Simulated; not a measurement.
The reference is NiGe (space group Pnma, No. 62; a = 5.325 Å, b = 3.441 Å, c = 5.800 Å; non-magnetic).

Structures relaxed with r2SCAN, PAW, 500 eV (no spin-orbit coupling).

Base:

Simulated powder pattern, Co Kα, λ = 1.79026 Å (kinematic, ideal powder, no thermal factors, no anomalous dispersion; the 10 strongest lines at most, above 2 %, up to 2θ = 90°):

```json
[
 {"2θ (°)": "40.49", "I/Imax (%)": "100", "hkl": "(111)"},
 {"2θ (°)": "41.15", "I/Imax (%)": "54", "hkl": "(102)"},
 {"2θ (°)": "50.31", "I/Imax (%)": "23", "hkl": "(210)"},
 {"2θ (°)": "51.86", "I/Imax (%)": "63", "hkl": "(112)"},
 {"2θ (°)": "53.77", "I/Imax (%)": "98", "hkl": "(211)"},
 {"2θ (°)": "54.31", "I/Imax (%)": "34", "hkl": "(202)"},
 {"2θ (°)": "62.69", "I/Imax (%)": "39", "hkl": "(020)"},
 {"2θ (°)": "63.66", "I/Imax (%)": "25", "hkl": "(301)"},
 {"2θ (°)": "64.15", "I/Imax (%)": "41", "hkl": "(013)"},
 {"2θ (°)": "77.78", "I/Imax (%)": "17", "hkl": "(122)"}
]
```

Now apply this change: full substitution Ni → Pt; the structure is relaxed again.

After the change:

Simulated powder pattern, Co Kα, λ = 1.79026 Å (kinematic, ideal powder, no thermal factors, no anomalous dispersion; the 10 strongest lines at most, above 2 %, up to 2θ = 90°):

| 2θ (°) | d (Å) | I/Imax (%) | hkl |
|---|---|---|---|
| 32.74 | 3.176 | 71 | (011) |
| 33.97 | 3.064 | 20 | (002) |
| 36.14 | 2.886 | 27 | (200) |
| 37.53 | 2.782 | 18 | (111) |
| 48.32 | 2.187 | 57 | (112) |
| 49.56 | 2.136 | 100 | (211) |
| 50.44 | 2.101 | 32 | (202) |
| 55.39 | 1.926 | 24 | (103) |
| 57.65 | 1.857 | 27 | (020) |
| 60.01 | 1.790 | 18 | (013) |

The indices refer to each structure's own conventional cell; one index is shown for lines that coincide.

Stability against distortions was not tested. Starting moments died away, wholly or in part, for the base; another magnetic solution may exist. All final runs are without spin polarisation.
